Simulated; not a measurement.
For a hypothetical stacking of GeSb2Te4 (layers in the order Ge–Te–Te–Sb–Sb–Te–Te along c, unlike the measured phase's Te–Sb–Te–Ge–Te–Sb–Te; R-3m, No. 166, 7 atoms in the cell; start mp-1224370), PBE-D3(BJ) (PAW) gives:

| Property | Value |
|---|---|
| lattice constant a | 4.250 Å |
| c axis length | 38.843 Å |
| cohesive energy | 3.12 eV/atom |

What does r²SCAN+rVV10 (plane waves, PAW) give for the same quantities?


- lattice constant a: 4.271 Å (rises by 0.5 %)
- lattice parameter c: 39.029 Å (increases by 0.5 %)
- cohesive energy: 2.79 eV/atom (drops by 0.33 eV/atom)

Changes are worked out from the printed values.

Unless a cell is named, each level is at its own relaxed cell (PBE-D3(BJ) 28.93, r²SCAN+rVV10 29.36 Å³/atom).

Levels without +SOC leave out spin–orbit coupling, which shifts energies and cells of such heavy elements.

Caveats: a distance lies near a switch of the dispersion term, which can move the cell (PBE-D3(BJ)); the relaxation could not lower the start's symmetry, so the cell can be a saddle point above a distorted one (PBE-D3(BJ), r²SCAN+rVV10). The program's density-functional and Hartree–Fock values are scalar-relativistic unless marked +SOC, with PAW data made under PBE.

A start named mp-… is a Materials Project structure, which need not be a measured phase.
